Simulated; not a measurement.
## Relaxation of the atoms of a (101) slab of Al2Cu (cut from a parent of space group no. 140; 24 atoms in the cell) at several settings

```xyz
24
Lattice="6.0710 0.0000 0.0000 0.0000 7.7666 0.0000 0.0000 0.0000 18.2948" Properties=species:S:1:pos:R:3 pbc="T T T"
Al     2.0726     6.2451     6.0000
Al     3.9984     3.0049     8.5541
Al     3.9984     7.7556     7.8703
Al     2.0726     1.4944     6.6837
Al     5.1081     2.3618     6.0000
Al     0.9629     6.8882     8.5541
Al     0.9629     3.8723     7.8703
Al     5.1081     5.3777     6.6837
Al     2.0726     1.4995     9.7407
Al     3.9984     6.0259    12.2948
Al     3.9984     3.0100    11.6110
Al     2.0726     4.5154    10.4244
Al     5.1081     5.3828     9.7407
Al     0.9629     2.1426    12.2948
Al     0.9629     6.8933    11.6110
Al     5.1081     0.6321    10.4244
Cu     0.0000     1.4970     8.2122
Cu     0.0000     7.7530     6.3418
Cu     3.0355     5.3803     8.2122
Cu     3.0355     3.8697     6.3418
Cu     0.0000     4.5180    11.9529
Cu     0.0000     3.0075    10.0825
Cu     3.0355     0.6347    11.9529
Cu     3.0355     6.8908    10.0825
```

Base: PBE, PAW files. Its settings: basis.ecutwfc = 420 eV; kpoints.mp_grid.grid = 3 2 1; hamiltonian.xc = pbe; hamiltonian.pseudopotentials = {kind: paw} (the program's default PAW files); scf.occupations.method = cold; scf.occupations.width = 0.272 eV.

Each line gives the change from the base single point and the result:

- atoms moved at random; relax: default → atoms; relax.f_tol: default → 0.005 eV/Å: pressure averaged over the cell with its vacuum -0.76 GPa; largest force (vector length) 0.006 eV/Å; relaxation steps 6; free energy against the base single point -18.0 meV/atom.
- atoms moved at random; relax: default → atoms; relax.f_tol: default → 0.03 eV/Å: pressure averaged over the cell with its vacuum -0.76 GPa; largest force (vector length) 0.031 eV/Å; relaxation steps 6; free energy against the base single point -17.9 meV/atom.
- atoms moved at random; relax: default → atoms; relax.f_tol: default → 0.1 eV/Å: pressure averaged over the cell with its vacuum -0.69 GPa; largest force (vector length) 0.061 eV/Å; relaxation steps 5; free energy against the base single point -17.9 meV/atom.

The starting cell comes from a database of computed structures (which also holds hypothetical and non-ambient phases and stackings), without a prior relaxation at this level. The slab is cut from that crystal, and its faces are unrelaxed in the base single point only. Its lattice was rescaled in the plane by a random factor within 2.5 % of one. Spin polarisation is off. Without a gap this mesh is coarse (it stands for a supercell whose shortest in-plane vector is 16 Å).

Keys are those of the program.
